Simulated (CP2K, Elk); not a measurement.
An Elk input for a self-consistent single point of Si2W (P1, 3 atoms in the cell) (DFT, PBEsol, all-electron FP-LAPW, Elk's shipped species files, default APW+lo basis):

```
tasks
  0

xctype
  22

rgkmax
  7.0

rmtscf
  0.92

stype
  3

swidth
  0.00367493

scale
  8.532124868

avec
   -0.3560050608    0.3560050608    0.8640143479
    0.3560050608   -0.3560050608    0.8640143479
    0.3560050608    0.3560050608   -0.8640143479

sppath
  'species/'

atoms
  2   : nspecies
  'Si.in'   : spfname
  2   : natoms; atposl, bfcmt below
  0.3336250000  0.3391570000  0.0022180000    0.0 0.0 0.0
  0.6659380000  0.6631070000  -0.0038040000    0.0 0.0 0.0
  'W.in'   : spfname
  1   : natoms; atposl, bfcmt below
  0.0004370000  -0.0022650000  0.0015850000    0.0 0.0 0.0

ngridk
  7 7 9
```

### Question
Write the same calculation as an input for CP2K.

### Answer
This is the input that was run; spellings and numerical settings could be chosen otherwise.

```
&GLOBAL
  PROJECT calc
  RUN_TYPE ENERGY_FORCE
  PRINT_LEVEL MEDIUM
&END GLOBAL
&FORCE_EVAL
  METHOD Quickstep
  STRESS_TENSOR ANALYTICAL
  &DFT
    BASIS_SET_FILE_NAME BASIS_MOLOPT
    POTENTIAL_FILE_NAME GTH_POTENTIALS
    &QS
      METHOD GPW
      EPS_DEFAULT 1E-10
    &END QS
    &MGRID
      CUTOFF 500
      REL_CUTOFF 50
      NGRIDS 5
    &END MGRID
    &SCF
      SCF_GUESS ATOMIC
      EPS_SCF 1E-6
      MAX_SCF 100
      ADDED_MOS 5
      &DIAGONALIZATION
        ALGORITHM STANDARD
      &END DIAGONALIZATION
      &MIXING
        METHOD BROYDEN_MIXING
        ALPHA 0.3
        NBUFFER 8
      &END MIXING
      &SMEAR ON
        METHOD FERMI_DIRAC
        ELECTRONIC_TEMPERATURE [K] 1160.45
      &END SMEAR
    &END SCF
    &KPOINTS
      SCHEME MONKHORST-PACK 7 7 9
    &END KPOINTS
    &XC
      &XC_FUNCTIONAL
        &PBE
          PARAMETRIZATION PBESOL
        &END PBE
      &END XC_FUNCTIONAL
    &END XC
    &PRINT
      &MO
        EIGENVALUES T
        OCCUPATION_NUMBERS T
        NDIGITS 8
        FILENAME mo
        &EACH
          QS_SCF 0
        &END EACH
        ADD_LAST NUMERIC
      &END MO
      &MULLIKEN ON
      &END MULLIKEN
    &END PRINT
  &END DFT
  &SUBSYS
    &CELL
      A 4.51500600 0.00000000 0.00000000
      B 2.22608600 3.92808100 0.00000000
      C -3.37054600 -1.96404100 2.27315700
      PERIODIC XYZ
    &END CELL
    &COORD
      SCALED
      Si       0.33362500     0.33915700     0.00221800
      Si       0.66593800     0.66310700    -0.00380400
      W        0.00043700    -0.00226500     0.00158500
    &END COORD
    &KIND Si
      BASIS_SET DZVP-MOLOPT-SR-GTH
      POTENTIAL GTH-PBE-q4
    &END KIND
    &KIND W
      BASIS_SET DZVP-MOLOPT-SR-GTH
      POTENTIAL GTH-PBE-q14
    &END KIND
  &END SUBSYS
  &PRINT
    &FORCES ON
    &END FORCES
    &STRESS_TENSOR ON
    &END STRESS_TENSOR
  &END PRINT
&END FORCE_EVAL
```

Basis, cutoffs, solver keys and any potentials are the target program's own. This input uses DFT PBEsol, GPW, DZVP-MOLOPT-SR-GTH basis, GTH-PBE potentials (GTH_POTENTIALS).

The starting cell comes from a database of computed structures (which also holds hypothetical and non-ambient phases and stackings), without a prior relaxation at this level. Its atoms were displaced at random from the sites of space group no. 139.
